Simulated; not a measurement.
Data:

```xyz
2
Lattice="0.0000 2.5752 2.5494 2.5752 0.0000 2.5494 2.5752 2.5752 0.0000" Properties=species:S:1:pos:R:3 pbc="T T T"
Li     0.0000     0.0000     0.0000
Cl     2.5752     2.5752     2.5494
```

No spin polarisation.

Method: PBE, without spin-orbit coupling. Settings: 11×11×11 k-points, 0.05 eV Fermi–Dirac smearing.

### Question
Estimate the pressure (mean of the normal stresses, compression positive).

### Answer
0.33 GPa.

### Question
What electron mass does the calculation give?

### Answer
0.47 mₑ (at Γ).

### Question
Predict the band gap.

### Answer
6.31 eV.

The cells carry an imposed strain or load. Effective masses come from finite differences of ±0.01 Å⁻¹. No phonon test of stability was made. The cell was made from LiCl in the rock salt structure (space group Fm-3m, No. 225) by this change: uniaxial strain ε_zz = −1.00 %.
